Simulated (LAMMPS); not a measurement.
Consider 360 Ag atoms arriving one at a time, 3 ps apart with 0.2 eV each, on 976 Å² of the (001) face of Pd (fcc) held at 370 K in molecular dynamics.

Level of theory: classical MD, pair style eam, the elements' _u3.eam files (universal-3 set of Foiles, Baskes and Daw) (LAMMPS).

Question: Give the rms roughness (over the tops of 6 x 6 columns), the substrate atoms found in the film, the mean coordination inside the film, the share of arrivals that stuck, the mean height of the column tops above the old surface as this potential yields it.

Answer: rms roughness: 1.4 Å; substrate atoms found in the film: 0; mean coordination inside the film: 11.7; share of arrivals that stuck: 360 of 360; mean height of the column tops: 6.6 Å.

Caution: growth rates of MD are many orders above those of real deposition.
